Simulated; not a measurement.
Starting structure for C on the 1x1 (111) surface of fcc Al, one in a 2x1 cell, started at the site 'hollow Al-Al-Al over Al at depth 4.6 Å'.

```
CELL_PARAMETERS angstrom
      5.71619     0.00000     0.00000
     -1.42905     2.47518     0.00000
      0.00000     0.00000    26.50000
ATOMIC_POSITIONS crystal
  Al 0.16667 0.66667 0.36842
  Al 0.66667 0.66667 0.36842
  Al 0.33333 0.33333 0.45674
  Al 0.83333 0.33333 0.45674
  Al 0.00000 0.00000 0.54326
  Al 0.50000 0.00000 0.54326
  Al 0.16667 0.66667 0.63158
  Al 0.66667 0.66667 0.63158
  C  0.33333 0.33333 0.67611
```

Computed with PBE (plane waves to 420 eV, PAW).

Model: 9-atom slab, 7.0 Å thick at the start under the adsorbate (thin: gaps and levels are the slab's own), 6x12x1 mesh, Fermi-Dirac 0.1 eV, dipole correction, 4 atoms held, the rest relaxed; start symmetry kept, larger cells not searched; spin-polarised, no spin-orbit, no U, no dispersion correction. Held atoms (counted from 1): 1, 2, 3, 4.

### Question
Which atoms move most when this structure relaxes, how far, and what energy is gained?

### Answer
the energy falls by 0.26 eV. At the end it is bonded to 3 Al. In PBE this state lies 0.04 eV over the lowest of the starts that converged ('hollow Al-Al-Al over Al at depth 2.3 Å'). Moves over a fifth of the largest (Å, atoms counted from 1):

```
atom     Δx     Δy     Δz
----  -----  -----  -----
Al7   -0.18  -0.10   0.40
C9     0.07   0.04  -0.11
```

Path of the relaxation:

| step | E − E_final (eV) | largest force component (eV/Å) |
|---|---|---|
| 1 | 0.264 | 1.421 |
| 2 | 0.125 | 1.054 |
| 3 | 0.042 | 0.805 |
| 4 | 0.005 | 0.301 |
| 5 | 0.000 | 0.016 |
| 6 | 0.000 | 0.016 |
| 7 | 0.000 | 0.010 |
